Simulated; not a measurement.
A structure of Mg-slab on MoSe2 (a run towards one local minimum of the spacing) (MoSe2 trigonal-prismatic (1H); facing atoms over hollows or bridges; layers strained to one cell) off equilibrium:

```yaml
crystal:
  lattice:
    - [3.28228, 0.00000, 0.00000]
    - [-1.64114, 2.84254, 0.00000]
    - [0.00000, 0.00000, 31.92000]
  atoms:
    - { symbol: Se, position: [0.66667, 0.33333, 0.28195] }
    - { symbol: Mo, position: [0.33333, 0.66667, 0.33427] }
    - { symbol: Se, position: [0.66667, 0.33333, 0.38659] }
    - { symbol: Mg, position: [0.33333, 0.66667, 0.47744] }
    - { symbol: Mg, position: [0.00000, 0.00000, 0.55764] }
    - { symbol: Mg, position: [0.33333, 0.66667, 0.63784] }
    - { symbol: Mg, position: [0.00000, 0.00000, 0.71805] }
```

Calculation: PBE (plane waves to 420 eV, PAW). Scalar-relativistic, without spin–orbit coupling; the runs are not spin-polarised. Its k-point mesh 15×15×1, Fermi–Dirac width 0.05 eV. A dipole correction is on.

What forces act on the atoms (eV/Å, in the order given)?


```tsv
atom	Fx	Fy	Fz
Se1	0.000	0.000	-0.227
Mo2	0.000	0.000	-0.252
Se3	0.000	0.000	0.496
Mg4	0.000	0.000	-0.020
Mg5	0.000	0.000	0.019
Mg6	0.000	0.000	-0.045
Mg7	0.000	0.000	0.030
```
